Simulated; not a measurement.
Take PbI2 in the CdI2 type structure (space group P-3m1, No. 164; a = 4.560 Å, c = 7.054 Å) as the base.

Calculations: r2SCAN+rVV10 (PAW; 500 eV plane waves; spin-orbit coupling left out).

One change was made to it. Results:

The energy rises by 30 meV/atom; the band gap goes up by 0.09 eV to 2.68 eV; the volume per atom increases by 4.81 Å³ to 47.15 Å³; the gap between layers comes out as 4.14 Å; the layer repeat distance is 7.92 Å.

**Question.** Which of these changes matches the shifts?
A) two layers a cell, second turned by 180° and shifted by [0, 0], start P6_3/mmc
B) one layer a cell, next layer shifted by [0, 0], start P-3m1
C) one layer a cell, next layer shifted by (a₁+a₂)/3, start R-3m
D) two layers a cell, second shifted by (a₁+a₂)/3, start P-3m1

**Answer.** A, two layers a cell, second turned by 180° and shifted by [0, 0], start P6_3/mmc. For comparison, the band gap in the other runs: one layer a cell, next layer shifted by (a₁+a₂)/3, start R-3m gives 2.60 eV; one layer a cell, next layer shifted by [0, 0], start P-3m1 gives 2.58 eV; two layers a cell, second shifted by (a₁+a₂)/3, start P-3m1 gives 2.69 eV.

Spin-orbit coupling is missing from the scalar runs, and it is large for I and Pb. Relaxations keep the symmetry of their start, so a distortion to a lower symmetry or another phase is not found.
